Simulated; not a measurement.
A structure of (PbTiO3)4/(SrVO3)4 cubic perovskite (001) superlattice on PbTiO3 (PbTiO3 held in this type, which need not be the stable form; untilted, as the cell's symmetry holds it, where a distortion can lie lower) off equilibrium:

```
CELL_PARAMETERS angstrom
      3.96653     0.00000     0.00000
      0.00000     3.96653     0.00000
      0.00000     0.00000    31.05280
ATOMIC_POSITIONS crystal
  Pb 0.00000 0.00000 0.00000
  O  0.50000 0.50000 0.00000
  Ti 0.50000 0.50000 0.06387
  O  0.50000 0.00000 0.06387
  O  0.00000 0.50000 0.06387
  Pb 0.00000 0.00000 0.12774
  O  0.50000 0.50000 0.12774
  Ti 0.50000 0.50000 0.19160
  O  0.50000 0.00000 0.19160
  O  0.00000 0.50000 0.19160
  Pb 0.00000 0.00000 0.25547
  O  0.50000 0.50000 0.25547
  Ti 0.50000 0.50000 0.31934
  O  0.50000 0.00000 0.31934
  O  0.00000 0.50000 0.31934
  Pb 0.00000 0.00000 0.38320
  O  0.50000 0.50000 0.38320
  Ti 0.50000 0.50000 0.44707
  O  0.50000 0.00000 0.44707
  O  0.00000 0.50000 0.44707
  Sr 0.00000 0.00000 0.50957
  O  0.50000 0.50000 0.50957
  V  0.50000 0.50000 0.57070
  O  0.50000 0.00000 0.57070
  O  0.00000 0.50000 0.57070
  Sr 0.00000 0.00000 0.63184
  O  0.50000 0.50000 0.63184
  V  0.50000 0.50000 0.69297
  O  0.50000 0.00000 0.69297
  O  0.00000 0.50000 0.69297
  Sr 0.00000 0.00000 0.75410
  O  0.50000 0.50000 0.75410
  V  0.50000 0.50000 0.81524
  O  0.50000 0.00000 0.81524
  O  0.00000 0.50000 0.81524
  Sr 0.00000 0.00000 0.87637
  O  0.50000 0.50000 0.87637
  V  0.50000 0.50000 0.93750
  O  0.50000 0.00000 0.93750
  O  0.00000 0.50000 0.93750
```

All values below come from PBE (plane waves to 420 eV, PAW). No spin–orbit coupling; the runs are not spin-polarised. Its k-point mesh 9×9×2, Fermi–Dirac width 0.05 eV.

Task: What forces act on the atoms (eV/Å, in the order given), and what is the pressure?

Result: 
```json
[
 {"atom": "Pb1", "Fx": "0.000", "Fy": "0.000", "Fz": "0.264"},
 {"atom": "O2", "Fx": "0.000", "Fy": "0.000", "Fz": "-0.276"},
 {"atom": "Ti3", "Fx": "0.000", "Fy": "0.000", "Fz": "0.109"},
 {"atom": "O4", "Fx": "0.000", "Fy": "0.000", "Fz": "-0.068"},
 {"atom": "O5", "Fx": "0.000", "Fy": "0.000", "Fz": "-0.068"},
 {"atom": "Pb6", "Fx": "0.000", "Fy": "0.000", "Fz": "0.063"},
 {"atom": "O7", "Fx": "0.000", "Fy": "0.000", "Fz": "-0.060"},
 {"atom": "Ti8", "Fx": "0.000", "Fy": "0.000", "Fz": "0.047"},
 {"atom": "O9", "Fx": "0.000", "Fy": "0.000", "Fz": "-0.022"},
 {"atom": "O10", "Fx": "0.000", "Fy": "0.000", "Fz": "-0.022"},
 {"atom": "Pb11", "Fx": "0.000", "Fy": "0.000", "Fz": "0.025"},
 {"atom": "O12", "Fx": "0.000", "Fy": "0.000", "Fz": "-0.046"},
 {"atom": "Ti13", "Fx": "0.000", "Fy": "0.000", "Fz": "0.065"},
 {"atom": "O14", "Fx": "0.000", "Fy": "0.000", "Fz": "-0.011"},
 {"atom": "O15", "Fx": "0.000", "Fy": "0.000", "Fz": "-0.011"},
 {"atom": "Pb16", "Fx": "0.000", "Fy": "0.000", "Fz": "-0.096"},
 {"atom": "O17", "Fx": "0.000", "Fy": "0.000", "Fz": "-0.080"},
 {"atom": "Ti18", "Fx": "0.000", "Fy": "0.000", "Fz": "-0.578"},
 {"atom": "O19", "Fx": "0.000", "Fy": "0.000", "Fz": "0.279"},
 {"atom": "O20", "Fx": "0.000", "Fy": "0.000", "Fz": "0.279"},
 {"atom": "Sr21", "Fx": "0.000", "Fy": "0.000", "Fz": "-0.200"},
 {"atom": "O22", "Fx": "0.000", "Fy": "0.000", "Fz": "0.265"},
 {"atom": "V23", "Fx": "0.000", "Fy": "0.000", "Fz": "0.217"},
 {"atom": "O24", "Fx": "0.000", "Fy": "0.000", "Fz": "0.008"},
 {"atom": "O25", "Fx": "0.000", "Fy": "0.000", "Fz": "0.008"},
 {"atom": "Sr26", "Fx": "0.000", "Fy": "0.000", "Fz": "-0.014"},
 {"atom": "O27", "Fx": "0.000", "Fy": "0.000", "Fz": "0.014"},
 {"atom": "V28", "Fx": "0.000", "Fy": "0.000", "Fz": "-0.136"},
 {"atom": "O29", "Fx": "0.000", "Fy": "0.000", "Fz": "0.009"},
 {"atom": "O30", "Fx": "0.000", "Fy": "0.000", "Fz": "0.009"},
 {"atom": "Sr31", "Fx": "0.000", "Fy": "0.000", "Fz": "-0.001"},
 {"atom": "O32", "Fx": "0.000", "Fy": "0.000", "Fz": "0.004"},
 {"atom": "V33", "Fx": "0.000", "Fy": "0.000", "Fz": "0.108"},
 {"atom": "O34", "Fx": "0.000", "Fy": "0.000", "Fz": "-0.003"},
 {"atom": "O35", "Fx": "0.000", "Fy": "0.000", "Fz": "-0.003"},
 {"atom": "Sr36", "Fx": "0.000", "Fy": "0.000", "Fz": "0.069"},
 {"atom": "O37", "Fx": "0.000", "Fy": "0.000", "Fz": "0.082"},
 {"atom": "V38", "Fx": "0.000", "Fy": "0.000", "Fz": "0.101"},
 {"atom": "O39", "Fx": "0.000", "Fy": "0.000", "Fz": "-0.165"},
 {"atom": "O40", "Fx": "0.000", "Fy": "0.000", "Fz": "-0.165"}
]
```

Pressure: -2.91 GPa.
